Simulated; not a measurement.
The reference is Re in the hcp (Mg type) structure (space group P6_3/mmc, No. 194; a = 2.7752 Å, c = 4.4830 Å).

(Cell as relaxed with PBE.)

Levels (PAW, earlier PAW set): PBE (420 eV, no spin-orbit coupling); r2SCAN (500 eV, no spin-orbit coupling).

Each level relaxes its own structure.

```
base                      PBE    r2SCAN
-------------------  --------  --------
volume per atom      14.95 Å³  14.70 Å³
lattice parameter a   2.775 Å   2.758 Å
band gap                 zero      zero
```

It is then changed as follows: a hydrostatic pressure of 15 GPa.

| quantity | PBE | r2SCAN |
|---|---|---|
| lattice parameter a | 2.740 Å | [?] |
| c/a ratio | 1.615 | [?] |

Q: Predict the r2SCAN column.

A: 
- lattice parameter a, r2SCAN: 2.725 Å
- c/a ratio, r2SCAN: 1.618

PBE's lattice parameter a lies 0.015 Å above r2SCAN's (0.6 %); PBE's c/a ratio lies 0.0024 below r2SCAN's. Neither level is exact; r2SCAN is the comparison here, not a measurement.

Load acts through the strain it causes; cell and atoms are relaxed under it. No phonon test of stability was made. Competing high-pressure phases were not computed. All final runs are without spin polarisation.
